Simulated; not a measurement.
```
InSb
1.0
    0.00000     3.25982     3.25982
    3.25982     0.00000     3.25982
    3.25982     3.25982     0.00000
In Sb
1 1
Direct
  0.00000   0.00000   0.00000
  0.25000   0.25000   0.25000
```

All values below come from PBEsol, rigid bands (plane waves, PAW, scalar-relativistic). How the cell was made: cell and atoms relaxed with PBEsol.

Task: Is this a good metal at this level?

Result: No gap shows at this level, but r2SCAN opens one on the same cell, so the missing gap may be the functional's error (that test had no spin-orbit coupling). N(E_F) = 0.0035 states/eV a cell at 300 K and the Drude plasma energy along the best axis is 0.177 eV, against 9 to 13 eV for Cu, Ag and Al at such levels.

Spin-orbit coupling is left out; it can open or close a small gap.
